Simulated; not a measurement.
Starting structure for the (10-12) surface of MoP in its 1x1 cell (cut with top plane P, bottom plane Mo), outermost plane spacing 0.46 Å in the ideal cut (one of several cuts of this face).

```
CELL_PARAMETERS angstrom
      3.24227     0.00000     0.00000
      0.00000     6.45998     0.00000
      0.00000     0.00000    26.50000
ATOMIC_POSITIONS crystal
  Mo 0.50000 0.62214 0.30798
  P  0.50000 0.99619 0.32543
  Mo 0.00000 0.24429 0.36035
  P  0.00000 0.61834 0.37780
  Mo 0.50000 0.86643 0.41272
  P  0.50000 0.24048 0.43017
  Mo 0.00000 0.48857 0.46509
  P  0.00000 0.86262 0.48254
  Mo 0.50000 0.11072 0.51746
  P  0.50000 0.48477 0.53491
  Mo 0.00000 0.73286 0.56983
  P  0.00000 0.10691 0.58728
  Mo 0.50000 0.35501 0.62220
  P  0.50000 0.72905 0.63965
  Mo 0.00000 0.97715 0.67457
  P  0.00000 0.35120 0.69202
```

Calculation: PBE (plane waves to 420 eV, PAW).

Model: 16-atom slab, Mo8P8, 10.2 Å thick at the start (thin: gaps and levels are the slab's own), 12x6x1 mesh, Fermi-Dirac 0.1 eV, dipole correction, all atoms relaxed; symmetry of the start imposed; no spin, no spin-orbit, no U.

### Question
Which atoms move most when this structure relaxes, how far, and what energy is gained?

### Answer
the energy falls by 0.68 eV. Moves over a fifth of the largest (Å, atoms counted from 1):

```json
[
 {"atom": "Mo1", "Δx": "0.00", "Δy": "-0.05", "Δz": "0.20"},
 {"atom": "Mo15", "Δx": "0.00", "Δy": "0.11", "Δz": "-0.17"},
 {"atom": "P14", "Δx": "0.00", "Δy": "0.00", "Δz": "0.16"},
 {"atom": "P2", "Δx": "0.00", "Δy": "-0.01", "Δz": "-0.11"},
 {"atom": "P12", "Δx": "0.00", "Δy": "0.02", "Δz": "-0.04"},
 {"atom": "P16", "Δx": "0.00", "Δy": "-0.05", "Δz": "0.00"},
 {"atom": "P4", "Δx": "0.00", "Δy": "-0.04", "Δz": "-0.02"},
 {"atom": "P6", "Δx": "0.00", "Δy": "-0.02", "Δz": "-0.03"}
]
```

Path of the relaxation:

| step | E − E_final (eV) | largest force component (eV/Å) |
|---|---|---|
| 1 | 0.684 | 2.562 |
| 2 | 0.061 | 0.625 |
| 3 | 0.007 | 0.182 |
| 4 | 0.001 | 0.063 |
| 5 | 0.000 | 0.017 |
